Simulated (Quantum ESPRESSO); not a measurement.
Input and output of a self-consistent single point for PtPb2 (I4/mcm, 6 atoms in the cell) (Quantum ESPRESSO)

Method: LDA (PZ), GBRV 1.5 ultrasoft (LDA) pseudopotentials (plane waves; Quantum ESPRESSO).

Input:

```fortran
&control
    calculation = 'scf'
    prefix = 'run'
    outdir = './work'
    pseudo_dir = './'
    tprnfor = .true.
    tstress = .true.
/
&system
    ibrav = 0
    nat = 6
    ntyp = 2
    ecutwfc = 40
    ecutrho = 320
    occupations = 'smearing'
    smearing = 'marzari-vanderbilt'
    degauss = 0.0073499
/
&electrons
    conv_thr = 1.0d-9
    mixing_beta = 0.7
/
ATOMIC_SPECIES
Pt   195.0840  pt_lda_v1.4.uspp.F.UPF
Pb   207.2000  pb_lda_v1.uspp.F.UPF
ATOMIC_POSITIONS alat
Pt    0.0000000000    0.0000000000    0.7576836971
Pt    0.0000000000    0.0000000000    0.2525612324
Pb    0.8063578155    0.1960909494    0.0000000000
Pb   -0.1960909494    0.4141759167    0.5051224647
Pb    0.4141759167    0.1960909494    0.5051224647
Pb    0.1960909494    0.4141759167    0.0000000000
K_POINTS automatic
4 4 4  1 1 1
CELL_PARAMETERS angstrom
  -3.5108900000     3.5108900000     2.9059900000
   3.5108900000    -3.5108900000     2.9059900000
   3.5108900000     3.5108900000    -2.9059900000
```

Output, abridged:

```
     Message from routine setup:
     using ibrav=0 with symmetry is DISCOURAGED, use correct ibrav instead
     G-vector sticks info
     --------------------
     sticks:   dense  smooth     PW     G-vecs:    dense   smooth      PW
     Sum        2611    1307    375                93303    33051    5063

     bravais-lattice index     =            0
     lattice parameter (alat)  =      10.8717  a.u.
     unit-cell volume          =     966.9080 (a.u.)^3
     number of atoms/cell      =            6
     number of atomic types    =            2
     number of electrons       =        88.00
     number of Kohn-Sham states=           53
     kinetic-energy cutoff     =      40.0000  Ry
     charge density cutoff     =     320.0000  Ry
     scf convergence threshold =      1.0E-09
     mixing beta               =       0.7000
     number of iterations used =            8  plain     mixing
     Exchange-correlation= SLA  PZ   NOGX NOGC
                           (   1   1   0   0   0   0   0)

     crystal axes: (cart. coord. in units of alat)
               a(1) = (  -0.610267   0.610267   0.505122 )
               a(2) = (   0.610267  -0.610267   0.505122 )
               a(3) = (   0.610267   0.610267  -0.505122 )

     reciprocal axes: (cart. coord. in units 2 pi/alat)
               b(1) = (  0.000000  0.819314  0.989859 )
               b(2) = (  0.819314  0.000000  0.989859 )
               b(3) = (  0.819314  0.819314  0.000000 )

     ./pt_lda_v1.4.uspp.F.UPF
     Pseudo is Ultrasoft + core correction, Zval = 16.0
     Using radial grid of  985 points,  6 beta functions with:
     Q(r) pseudized with  8 coefficients,  rinner =    1.300   1.300   1.300
                                                       1.300   1.300

     ./pb_lda_v1.uspp.F.UPF
     Pseudo is Ultrasoft + core correction, Zval = 14.0
     Using radial grid of  899 points,  6 beta functions with:
     Q(r) pseudized with  6 coefficients,  rinner =    1.000   1.000   1.000
                                                       1.000   1.000

     atomic species   valence    mass     pseudopotential
     Pt               16.00   195.08400     Pt( 1.00)
     Pb               14.00   207.20000     Pb( 1.00)

     16 Sym. Ops., with inversion, found ( 8 have fractional translation)

   Cartesian axes

     site n.     atom                  positions (alat units)
         1        Pt     tau(   1) = (   0.0000000   0.0000000   0.7576837  )
         2        Pt     tau(   2) = (   0.0000000   0.0000000   0.2525612  )
         3        Pb     tau(   3) = (   0.8063578   0.1960909   0.0000000  )
         4        Pb     tau(   4) = (  -0.1960909   0.4141759   0.5051225  )
         5        Pb     tau(   5) = (   0.4141759   0.1960909   0.5051225  )
         6        Pb     tau(   6) = (   0.1960909   0.4141759   0.0000000  )

     number of k points=    11  Marzari-Vanderbilt smearing, width (Ry)=  0.0073
                       cart. coord. in units 2pi/alat
        k(    1) = (   0.2048284   0.2048284   0.2474647), wk =   0.2500000
        k(    2) = (   0.4096568   0.4096568   0.2474647), wk =   0.1250000
        k(    3) = (   0.0000000   0.0000000   0.2474647), wk =   0.0625000
   [... 8 lines left out ...]

     Dense  grid:    93303 G-vectors     FFT dimensions: (  64,  64,  64)

     Smooth grid:    33051 G-vectors     FFT dimensions: (  48,  48,  45)

     Initial potential from superposition of free atoms

     starting charge      86.9928, renormalised to      88.0000

     negative rho (up, down):  4.243E-01 0.000E+00

     Self-consistent Calculation

     iteration #  1     ecut=    40.00 Ry     beta= 0.70
     Davidson diagonalization with overlap
     ethr =  1.00E-02,  avg # of iterations =  2.2

     negative rho (up, down):  3.944E-01 0.000E+00

     total energy              =   -1077.16533635 Ry
     estimated scf accuracy    <       1.22141006 Ry

     iteration #  2     ecut=    40.00 Ry     beta= 0.70
     Davidson diagonalization with overlap
     ethr =  1.39E-03,  avg # of iterations =  2.7

     negative rho (up, down):  4.010E-01 0.000E+00

     total energy              =   -1077.22579836 Ry
     estimated scf accuracy    <       3.38028025 Ry

     iteration #  3     ecut=    40.00 Ry     beta= 0.70
     Davidson diagonalization with overlap
     ethr =  1.39E-03,  avg # of iterations =  2.0

     negative rho (up, down):  4.025E-01 0.000E+00

     total energy              =   -1077.76889399 Ry
     estimated scf accuracy    <       0.03664043 Ry

   [... 6 blocks of this kind left out ...]

     iteration # 10     ecut=    40.00 Ry     beta= 0.70
     Davidson diagonalization with overlap
     ethr =  3.58E-11,  avg # of iterations =  4.3

     negative rho (up, down):  4.035E-01 0.000E+00

     total energy              =   -1077.78006510 Ry
     estimated scf accuracy    <          1.6E-09 Ry

     iteration # 11     ecut=    40.00 Ry     beta= 0.70
     Davidson diagonalization with overlap
     ethr =  1.83E-12,  avg # of iterations =  6.2

     negative rho (up, down):  4.035E-01 0.000E+00

     End of self-consistent calculation

          k = 0.2048 0.2048 0.2475 (  4125 PWs)   bands (ev):

   -38.3896 -38.3339 -38.3338 -38.3243 -38.3243 -38.2850  -2.9986  -2.9749
    -2.9374  -2.9148  -2.8780  -2.8724  -2.8611  -2.8338  -2.8313  -2.8001
    -2.7659  -2.7591  -2.7256  -2.7234  -2.6830  -2.6791  -2.6667  -2.6615
    -2.6521  -2.6351   2.7981   5.3826   5.7434   6.2761   9.3417  10.0432
    10.0969  10.1169  10.3640  11.0637  11.2968  11.3624  11.7223  11.7966
    11.9816  12.5473  13.0247  13.4998  13.6606  14.6970  15.1910  16.1323
    16.7600  17.2813  18.2788  19.0512  19.2369

          k = 0.4097 0.4097 0.2475 (  4120 PWs)   bands (ev):

   -38.3897 -38.3339 -38.3338 -38.3244 -38.3243 -38.2850  -3.0079  -2.9833
    -2.9371  -2.9144  -2.9136  -2.8519  -2.8516  -2.8480  -2.8332  -2.8099
    -2.7527  -2.7385  -2.7211  -2.7145  -2.6929  -2.6849  -2.6786  -2.6456
    -2.6380  -2.6293   3.7379   4.2432   5.3844   6.2352   9.5218   9.7738
     9.9522  10.5641  10.8432  11.0622  11.0740  11.2653  11.3802  11.5799
    12.0797  13.1296  13.2931  13.3809  13.7073  14.7572  15.6740  16.6494
    16.7475  17.1784  18.7277  19.0672  19.2675

   [... 9 blocks of this kind left out ...]

     the Fermi energy is    13.8211 ev

!    total energy              =   -1077.78006510 Ry
     estimated scf accuracy    <          2.1E-10 Ry
     smearing contrib. (-TS)   =      -0.00002085 Ry
     internal energy E=F+TS    =   -1077.78004426 Ry

     The total energy is F=E-TS. E is the sum of the following terms:
     one-electron contribution =    -214.94929053 Ry
     hartree contribution      =     176.29997521 Ry
     xc contribution           =    -366.18092633 Ry
     ewald contribution        =    -672.94980261 Ry

     convergence has been achieved in  11 iterations

     negative rho (up, down):  4.035E-01 0.000E+00

     Forces acting on atoms (cartesian axes, Ry/au):

     atom    1 type  1   force =     0.00000000    0.00000000    0.00000000
     atom    2 type  1   force =    -0.00000000   -0.00000000    0.00000000
     atom    3 type  2   force =     0.00564043    0.00564043    0.00000000
     atom    4 type  2   force =    -0.00564043   -0.00564043   -0.00000000
     atom    5 type  2   force =    -0.00564043    0.00564043    0.00000000
     atom    6 type  2   force =     0.00564043   -0.00564043    0.00000000

     Total force =     0.015954     Total SCF correction =     0.000046

     negative rho (up, down):  4.035E-01 0.000E+00
          total   stress  (Ry/bohr**3)                   (kbar)     P=      -53.47
  -0.00034111   0.00000000   0.00000000          -50.18        0.00        0.00
   0.00000000  -0.00034111   0.00000000            0.00      -50.18        0.00
   0.00000000  -0.00000000  -0.00040824            0.00       -0.00      -60.05

   JOB DONE.
```

The run converged in 11 iterations.

The starting cell comes from a database of computed structures (which also holds hypothetical and non-ambient phases and stackings), without a prior relaxation at this level. Spin polarisation is off. With a pressure of about -5 GPa the cell is away from its equilibrium volume at this level.

Cost on one core of a shared machine: roughly 2 min.
